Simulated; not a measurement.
A structure of (ZnS)1/(CdS)17 wurtzite (0001) superlattice on ZnS (ZnS held in this type, which need not be the stable form) off equilibrium:

```yaml
crystal:
  lattice:
    - [3.84492, 0.00000, 0.00000]
    - [-1.92246, 3.32980, 0.00000]
    - [0.00000, 0.00000, 64.70749]
  atoms:
    - { symbol: Zn, position: [0.33333, 0.66667, 0.00000] }
    - { symbol: S, position: [0.33333, 0.66667, 0.03663] }
    - { symbol: Cd, position: [0.66667, 0.33333, 0.05051] }
    - { symbol: S, position: [0.66667, 0.33333, 0.09259] }
    - { symbol: Cd, position: [0.33333, 0.66667, 0.10647] }
    - { symbol: S, position: [0.33333, 0.66667, 0.14855] }
    - { symbol: Cd, position: [0.66667, 0.33333, 0.16243] }
    - { symbol: S, position: [0.66667, 0.33333, 0.20451] }
    - { symbol: Cd, position: [0.33333, 0.66667, 0.21838] }
    - { symbol: S, position: [0.33333, 0.66667, 0.26046] }
    - { symbol: Cd, position: [0.66667, 0.33333, 0.27434] }
    - { symbol: S, position: [0.66667, 0.33333, 0.31642] }
    - { symbol: Cd, position: [0.33333, 0.66667, 0.33030] }
    - { symbol: S, position: [0.33333, 0.66667, 0.37238] }
    - { symbol: Cd, position: [0.66667, 0.33333, 0.38626] }
    - { symbol: S, position: [0.66667, 0.33333, 0.42834] }
    - { symbol: Cd, position: [0.33333, 0.66667, 0.44222] }
    - { symbol: S, position: [0.33333, 0.66667, 0.48430] }
    - { symbol: Cd, position: [0.66667, 0.33333, 0.49817] }
    - { symbol: S, position: [0.66667, 0.33333, 0.54025] }
    - { symbol: Cd, position: [0.33333, 0.66667, 0.55413] }
    - { symbol: S, position: [0.33333, 0.66667, 0.59621] }
    - { symbol: Cd, position: [0.66667, 0.33333, 0.61009] }
    - { symbol: S, position: [0.66667, 0.33333, 0.65217] }
    - { symbol: Cd, position: [0.33333, 0.66667, 0.66605] }
    - { symbol: S, position: [0.33333, 0.66667, 0.70813] }
    - { symbol: Cd, position: [0.66667, 0.33333, 0.72201] }
    - { symbol: S, position: [0.66667, 0.33333, 0.76409] }
    - { symbol: Cd, position: [0.33333, 0.66667, 0.77796] }
    - { symbol: S, position: [0.33333, 0.66667, 0.82005] }
    - { symbol: Cd, position: [0.66667, 0.33333, 0.83392] }
    - { symbol: S, position: [0.66667, 0.33333, 0.87600] }
    - { symbol: Cd, position: [0.33333, 0.66667, 0.88988] }
    - { symbol: S, position: [0.33333, 0.66667, 0.93196] }
    - { symbol: Cd, position: [0.66667, 0.33333, 0.94584] }
    - { symbol: S, position: [0.66667, 0.33333, 0.98792] }
```

Level of theory: PBE (plane waves to 420 eV, PAW). Spin–orbit coupling is left out. Its k-point mesh 9×9×1, Fermi–Dirac width 0.01 eV.

Question: What forces act on the atoms (eV/Å, in the order given), and what is the pressure?

Answer: 
```csv
atom,Fx,Fy,Fz
Zn1,0.000,0.000,-0.331
S2,0.000,0.000,-0.634
Cd3,0.000,0.000,1.155
S4,0.000,0.000,-1.180
Cd5,0.000,0.000,1.175
S6,0.000,0.000,-1.174
Cd7,0.000,0.000,1.173
S8,0.000,0.000,-1.173
Cd9,0.000,0.000,1.173
S10,0.000,0.000,-1.173
Cd11,0.000,0.000,1.173
S12,0.000,0.000,-1.173
Cd13,0.000,0.000,1.173
S14,0.000,0.000,-1.173
Cd15,0.000,0.000,1.173
S16,0.000,0.000,-1.173
Cd17,0.000,0.000,1.173
S18,0.000,0.000,-1.173
Cd19,0.000,0.000,1.173
S20,0.000,0.000,-1.173
Cd21,0.000,0.000,1.173
S22,0.000,0.000,-1.173
Cd23,0.000,0.000,1.173
S24,0.000,0.000,-1.173
Cd25,0.000,0.000,1.173
S26,0.000,0.000,-1.173
Cd27,0.000,0.000,1.173
S28,0.000,0.000,-1.173
Cd29,0.000,0.000,1.173
S30,0.000,0.000,-1.173
Cd31,0.000,0.000,1.173
S32,0.000,0.000,-1.173
Cd33,0.000,0.000,1.173
S34,0.000,0.000,-1.182
Cd35,0.000,0.000,1.164
S36,0.000,0.000,-0.168
```

Pressure: 9.85 GPa.
